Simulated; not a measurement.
## A computed series for Si: response to strain

Base system: Si in the diamond structure (space group Fd-3m, No. 227; a = 5.434 Å). Axes: x, y, z lie along the cube axes.

Strains are applied to the cell and any free atomic positions relax; under biaxial strain the out-of-plane vector relaxes too.

Computed with an electronic-structure code, PBEsol, PAW, cutoff 420 eV, scalar-relativistic without spin-orbit coupling.

```json
[
 {"change": "base", "electron mass": "0.93 mₑ along k, 0.19 mₑ across (off the special points)", "volume per atom": "20.05 Å³", "band gap": "0.47 eV", "gap character": "indirect, Γ → Γ–X (87 % along)"},
 {"change": "biaxial strain −2.62 %, plane normal [001], relaxed out of plane", "electron mass": "0.91 mₑ along k, 0.19 mₑ across (off the special points)", "volume per atom": "19.41 Å³", "band gap": "0.15 eV", "gap character": "indirect, Γ → Γ–X (87 % along)"},
 {"change": "biaxial strain −1.29 %, plane normal [001], relaxed out of plane", "electron mass": "0.92 mₑ along k, 0.19 mₑ across (off the special points)", "volume per atom": "19.74 Å³", "band gap": "0.31 eV", "gap character": "indirect, Γ → Γ–X (87 % along)"},
 {"change": "biaxial strain +2.50 %, plane normal [110], relaxed out of plane", "electron mass": "0.97 mₑ along k, 0.19 mₑ across (off the special points)", "volume per atom": "20.82 Å³", "band gap": "0.28 eV", "gap character": "indirect, Γ → Γ–T (80 % along)"},
 {"change": "isotropic strain +1.76 %", "electron mass": "0.93 mₑ along k, 0.20 mₑ across (off the special points)", "volume per atom": "21.13 Å³", "band gap": "0.56 eV", "gap character": "indirect, Γ → Γ–X (87 % along)"},
 {"change": "uniaxial strain ε_yy = −0.77 %", "electron mass": "0.93 mₑ along k, 0.19 mₑ across (off the special points)", "volume per atom": "19.90 Å³", "band gap": "0.37 eV", "gap character": "indirect, Γ → Γ–M (87 % along)"}
]
```

A biaxial case was relaxed in a doubled cell and then solved in the primitive one. Masses are band curvatures over ±0.01 Å⁻¹ around the edge. Along k means along the line from Γ to the band edge. Band edges are located only at sampled points of the path, so their positions are coarse: 80 % against 87 % along need not be a real shift of the valley. Whether these cells are dynamically stable was not tested. A zero or small gap of Si under biaxial strain −2.62 %, plane normal [001], relaxed out of plane and Si under biaxial strain +2.50 %, plane normal [110], relaxed out of plane can be the functional's error rather than a property of the material. Labels are those of the standard path for the cell's own space group.
